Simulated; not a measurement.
**Point defect Ru vacancy + Hf on the Ru site (V_Ru+Hf_Ru) in hcp Ru**

Calculation: PBE, PAW (plane waves to 420 eV). Cell and caveats: 48-site cell; 4×4×4 shifted k-points; start: the Ru site; Ru 2.72 Å away; no spin–orbit coupling; not converged in cell size; the relaxation kept the symmetry of the starting site; flagged in the runs: a host that isn't quite at rest in this cell.

Neighbours after relaxation, in Å: of the emptied site: Hf 2.54, Ru 2.61, Ru 2.61, Ru 2.63, Ru 2.63, Ru 2.70, Ru 2.70, Ru 2.71 (the shell may go on); of the Hf atom: Ru 2.68, Ru 2.68, Ru 2.71, Ru 2.73, Ru 2.73, Ru 2.75, Ru 2.80, Ru 2.80 (the shell may go on).

Formation energies E_f are those of the neutral cell. Chemical conditions: host crystal and elements as references (Δμ(Ru) = 0.00 eV, Δμ(Hf) = 0.00 eV; Hf taken from its element, since no compound that bounds it was computed at this level; only phases computed here count, gases as isolated molecules at 0 K). Reference phases: Hf: hcp Hf, Ru: hcp Ru.

The name describes the start; the neighbours show where the atoms ended.

```csv
charge,moment (μB),largest move off a lattice site (Å),"E_f, host crystal and elements as references (eV)"
0,not spin-polarised,0.18,1.93
```

No other site or start that was run ended lower by more than 0.1 eV.

Flagged in the runs: a host that isn't quite at rest in this cell.
